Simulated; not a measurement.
# A computed series for HfC: response to strain

Consider HfC in the rock salt structure (space group Fm-3m, No. 225; a = 4.651 Å; relaxed with 0.1 eV smearing). Axes: x, y, z lie along the cube axes.

Strains are applied to the cell and any free atomic positions relax.

All numbers come from an electronic-structure code, PBE, PAW, cutoff 420 eV, spin-orbit coupling left out.

Notes on the quantities. energy relative to the base: free energy F; pressure: mean of the normal stresses, compression positive.

| case | energy relative to the base | pressure | volume per atom |
|---|---|---|---|
| base | 0 meV/atom | 0.0 GPa | 12.58 Å³ |
| uniaxial strain ε_zz = −2.50 % | +13 meV/atom | 6.5 GPa | 12.26 Å³ |
| uniaxial strain ε_zz = −2.00 % | +8.4 meV/atom | 5.1 GPa | 12.33 Å³ |
| uniaxial strain ε_zz = −1.50 % | +4.7 meV/atom | 3.8 GPa | 12.39 Å³ |
| uniaxial strain ε_zz = −1.00 % | +2.0 meV/atom | 2.5 GPa | 12.45 Å³ |
| uniaxial strain ε_zz = −0.50 % | +0.5 meV/atom | 1.2 GPa | 12.52 Å³ |
| uniaxial strain ε_zz = +1.00 % | +1.9 meV/atom | -2.2 GPa | 12.70 Å³ |
| uniaxial strain ε_zz = +2.00 % | +7.3 meV/atom | -4.3 GPa | 12.83 Å³ |
| uniaxial strain ε_zz = +2.50 % | [?] | [?] | 12.89 Å³ |
| uniaxial strain ε_zz = +3.00 % | +16 meV/atom | -6.1 GPa | 12.96 Å³ |

Q: Fill in the withheld entries from the trend.

A: 
- uniaxial strain ε_zz = +2.50 %, energy relative to the base: +11 meV/atom
- uniaxial strain ε_zz = +2.50 %, pressure: -5.2 GPa

Whether these cells are dynamically stable was not tested. The final runs are not spin-polarised.
